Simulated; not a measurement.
# Hypothetical fluorite YbSi2 under a change: 2 layers

Take YbSi$_{2}$ in the fluorite structure (space group Fm-3m, No. 225; a = 6.4315 Å; a hypothetical phase, not in the database extracts checked) as the base. Axes: x, y, z lie along the cube axes.

It is then changed as follows: a free-standing slab of 2 layers (6 atoms, 3 a layer) is cut normal to [111], with 15 Å of vacuum and the in-plane cell held at bulk. On relaxation the slab does not stay fluorite: atoms move by up to 1.6 Å, the outer Si go inside, and Yb ends outermost on both faces with all Si between.

Computed with r2SCAN, PAW, 500 eV (scalar-relativistic without spin-orbit coupling). Settings: 12×12×1 k-points, 0.05 eV Fermi–Dirac smearing, for the changed cell.

```csv
quantity,base,changed,shift
shortest interatomic distance,2.785 Å,2.360 Å,-0.425 Å
band gap,zero,zero,–
excess energy per area of both faces (slab less bulk energy over the cell's area: not twice a fluorite surface energy because the slab rebuilds) (uncertain by up to 0.05 J/m²),–,0.08 J/m²,–
thickness between the outermost nuclei,–,4.74 Å,–
```

Final structure:

```
CELL_PARAMETERS angstrom
      4.54774     0.00000     0.00000
      2.27387     3.93846     0.00000
      0.00000     0.00000    20.56982
ATOMIC_POSITIONS crystal
  Si 0.66667 0.16667 0.44265
  Yb 0.33333 0.83333 0.38470
  Si 0.00000 0.50000 0.46932
  Si 0.33333 0.83333 0.53068
  Yb 0.00000 0.50000 0.61530
  Si 0.66667 0.16667 0.55735
```

The state of the 4f shell was not checked for lower solutions. Slab and bulk use different k-meshes, which limits the precision of the excess energy. No phonon test of stability was made. Seeded moments were not kept for the base. All final runs are without spin polarisation.
